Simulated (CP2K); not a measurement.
A self-consistent single point of CdHg3 (P1, 4 atoms in the cell) with CP2K.

Level of theory: PBEsol, GPW, DZVP-MOLOPT-SR-GTH basis, GTH-PBE potentials (GTH_POTENTIALS) run with CP2K.

```
CdHg3
1.0
    6.17598     0.00000     0.00000
    3.15617     5.30861     0.00000
   -4.66607    -2.65430     3.05371
Cd Hg
1 3
Direct
  0.00101   0.00865   0.00604
  0.76275   0.26084   0.52309
  0.23138   0.73828   0.47279
  0.50486   0.49224   0.99808
```

Reference input (self-consistent single point, DFT PBEsol, GPW, DZVP-MOLOPT-SR-GTH basis, GTH-PBE potentials (GTH_POTENTIALS)): CUTOFF = 500 Ry; REL_CUTOFF = 50 Ry; SMEAR/METHOD = MARZARI_VANDERBILT; SIGMA = 0.2 eV; KPOINTS/SCHEME = MONKHORST-PACK 5 5 7; XC_FUNCTIONAL = PBE:PBESOL; Cd/BASIS_SET = DZVP-MOLOPT-SR-GTH; Cd/POTENTIAL = GTH-PBE-q12; Hg/BASIS_SET = DZVP-MOLOPT-SR-GTH; Hg/POTENTIAL = GTH-PBE-q12; METHOD = GPW; EPS_DEFAULT = 1e-10. This run's input differs from it in these lines:

```diff
@@ -22,3 +22,3 @@
       SCF_GUESS ATOMIC
-      EPS_SCF 1E-6
+      EPS_SCF 0.1
       MAX_SCF 100
```

Output, abridged:

```
 SCF WAVEFUNCTION OPTIMIZATION

  Step     Update method      Time    Convergence         Total energy    Change
     1 NoMix/Diag. 0.30E+00      -     0.77835982      -169.4674121202 -1.69E+02
     2 Broy./Diag. 0.30E+00      -     0.03798763      -171.1359561918 -1.67E+00
  *** SCF run converged in     2 steps ***

  Overlap energy of the core charge distribution:               0.00000000036412
  Self energy of the core charge distribution:               -287.65570345860726
  Core Hamiltonian energy:                                     88.07146616836610
  Hartree energy:                                              52.72434010368517
  Exchange-correlation energy:                                -24.27618077057056
  Smearing free energy correction:                              0.00011372967605
  Fermi energy:                                                 0.24383635974433

  Total energy:                                              -171.13595619176562

                     Mulliken Population Analysis

 #  Atom  Element  Kind  Atomic population                           Net charge
   [... lines left out ...]

 STRESS| Analytical stress tensor [bar]
 STRESS|                        x                   y                   z
 STRESS|      x       -2.46165443108E+04   4.76561397407E+03   5.54931366297E+03
 STRESS|      y        4.76561397407E+03  -3.24475772994E+04   4.32797200834E+03
 STRESS|      z        5.54931366297E+03   4.32797200834E+03  -2.40462560211E+04
 STRESS| 1/3 Trace                                            -2.70367925438E+04
```

The run met its very loose threshold in 2 iterations, still far from self-consistency: the total energy above is -171.136 hartree, while the final energy that CP2K reports after the SCF cycle is -169.1415 hartree. By that final energy, the free energy rises by 50.1 meV/atom against the reference run, the pressure goes from -1.98 to -2.70 GPa and the largest force goes from 0.378 to 0.344 eV/Å.

The starting cell comes from a database of computed structures (which also holds hypothetical and non-ambient phases and stackings), without a prior relaxation at this level. Its atoms were displaced at random from the sites of space group no. 139. Values carry the incompleteness of an atom-centred basis. The potentials were made for another functional than the one used.

Cost on one core of a shared machine: roughly 30 s.
